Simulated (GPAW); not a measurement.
Parameter sweep on CrCuO2 (R-3m, 4 atoms in the cell)

```
CrCuO2
1.0
    1.53722     0.88752     5.79637
   -1.53722     0.88752     5.79637
    0.00000    -1.77503     5.79637
Cu Cr O
1 1 2
Cartesian
  0.00000   0.00000   0.00000
  0.00000   0.00000   8.69456
  0.00000   0.00000   1.85368
  0.00000   0.00000  15.53544
```
Moments meant for the start (each program seeds them in its own way; μB, in the order of the atoms Cu Cr O O): 0.0 3.0 0.0 0.0.

Base run A: PBEsol, GPAW PAW datasets PBEsol (made by gpaw-setup) (GPAW), self-consistent single point.

Its settings: spinpol = true; mode = pw; ecut = 900 eV; xc = PBEsol; kpts = 5 5 5; mesh shift (steps) = 0.5 0.5 0.5; occupations.name = methfessel-paxton; occupations.width = 0.136 eV; occupations.order = 0; nbands = -8; convergence.density = 1e-05 e/electron; symmetry.symmorphic = false; symmetry.tolerance = 0.0005; maxiter = 100.

The starting cell was generated: these elements placed on a structure prototype, without a prior relaxation; it need not be a known phase or ordering of this composition. Its lattice was rescaled by a random factor within 2.5 % of one. With one magnetic atom in the cell only a parallel order is possible.

ΔF is the free energy per atom less that of run A. A dash stands where there is no value to compare (another energy zero or no entropy term, no result, no spin, no clean gap, or a mesh too coarse for one). 

```csv
run,change,ΔF (meV/atom),largest force (eV/Å),gap on the mesh (eV),size of the net moment (μB/atom),TS (meV/atom)
A,base,0.00,0.913,1.116,0.75,0.0
B,occupations.width: 0.136 eV → 0.025 eV; nbands: -8 → -4; convergence.bands: default → -2,0.00,0.913,1.116,0.75,0.0
C,occupations.width: 0.136 eV → 0.2 eV; nbands: -8 → -4; convergence.bands: default → -2,0.00,0.913,1.117,0.75,0.0
D,occupations.width: 0.136 eV → 0.5 eV; nbands: -8 → -4; convergence.bands: default → -2,-0.93,0.903,1.116,0.75,6.1
E,occupations.width: 0.136 eV → 0.8 eV; nbands: -8 → -4; convergence.bands: default → -2,-13.0,0.846,–,0.74,63.2
```

Run D against A: The free energy stays essentially unchanged (within 1 meV/atom), the largest force goes from 0.913 to 0.903 eV/Å and the size of the net moment stays at 0.75 μB/atom.

Run E against A: The free energy drops by 13.0 meV/atom, the largest force goes from 0.913 to 0.846 eV/Å and the size of the net moment moves little (0.75 to 0.74 μB/atom).
